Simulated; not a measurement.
```xyz
16
Lattice="3.0971 0.0000 0.0000 0.0000 4.3798 0.0000 0.0000 0.0000 13.4599" Properties=species:S:1:pos:R:3 pbc="T T T"
Si     0.0000    -0.0672     0.0000
C      1.5485     0.8280     0.0000
Zn     1.5485     2.0387     1.5278
O      0.0000     3.3649     1.4753
Zn     0.0000    -0.0116     3.2678
O      1.5485     1.1971     3.3340
Zn     1.5485     2.1809     5.0262
O      0.0000     3.3994     4.9948
Zn     0.0000    -0.0190     6.7299
O      1.5485     1.1979     6.7299
Zn     1.5485     2.1809     8.4337
O      0.0000     3.3994     8.4651
Zn     0.0000    -0.0116    10.1921
O      1.5485     1.1971    10.1259
Zn     1.5485     2.0387    11.9321
O      0.0000     3.3649    11.9846
```

Method: PBE (plane waves to 420 eV, PAW). Spin–orbit coupling is left out; PBE gaps are too small against experiment. Its k-point mesh 8×6×2, Fermi–Dirac width 0.01 eV.

Q: This cell holds two materials in layers. Name them, and give its gap.

A: A (110) superlattice of 1 layers of SiC and 7 of ZnO (both in the zinc blende type), in-plane lattice that of SiC; the cell holds Si1C1Zn7O7 (ZnO held in this type, which need not be the stable form).
```
Quantity                                                                               Result
----------------------------------------------------------------------  ---------------------
strain of bulk ZnO held on this lattice, in plane and along the normal  -5.16 %, then +5.23 %
PBE gap of the superlattice over the mesh and listed points off it                    0.24 eV
```
